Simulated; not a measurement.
AlFe: Li interstitial (started 1.52 Å from the nearest host atom)
The parent structure is a 14-atom supercell of AlFe in the CsCl type structure (space group Pm-3m, No. 221; a = 2.845 Å; ferromagnetic) at its relaxed geometry.

Perturbation: a neutral Li interstitial (started 1.52 Å from the nearest host atom), atoms relaxed at fixed cell.

All numbers come from plane-wave PAW DFT at the PBEsol level (unnamed code 420 eV), spin-orbit coupling left out. Settings: 8×8×8 k-points, 0.05 eV Fermi–Dirac smearing.

The pressure goes from zero to 16.6 GPa and the largest displacement of a host atom from its site in the perfect cell amounts to 0.59 Å. At its final site the added atom has its nearest Fe at 1.86 Å and its nearest Al at 1.92 Å.

Final structure:

```xyz
15
Lattice="5.6908 -2.8454 0.0000 0.0000 5.6908 -2.8454 -2.8454 0.0000 5.6908" Properties=species:S:1:pos:R:3 pbc="T T T"
Al    -0.0033    -0.1210     0.0907
Al     0.4337    -0.2827     3.0601
Al     0.0913     2.9237     0.0214
Al    -0.0863     2.7318     2.8493
Al     2.6140     0.1697    -0.1215
Al     2.8966     0.0736     2.8768
Al     2.6385     2.7293     0.1003
Fe     1.3007     1.3704     1.5139
Fe     4.2558     1.4110    -1.3597
Fe     1.5198    -1.5032     4.5209
Fe     4.0028    -1.0948     1.0108
Fe    -1.4360     4.2665     1.3412
Fe     1.5655     4.2533    -1.4503
Fe    -1.6116     1.4356     4.2980
Li    -1.1094     0.6060     2.3513
```

Other magnetic orders, which the real material may have, were not ruled out. The cell is small, so the values are those of an ordered compound at a high defect concentration; dilute-limit values will differ. The defect cell has no symmetry (P1) at the start or the end, and other interstitial sites may lie lower in energy. The defect cell is spin-polarised and ends with 3.1 μB.
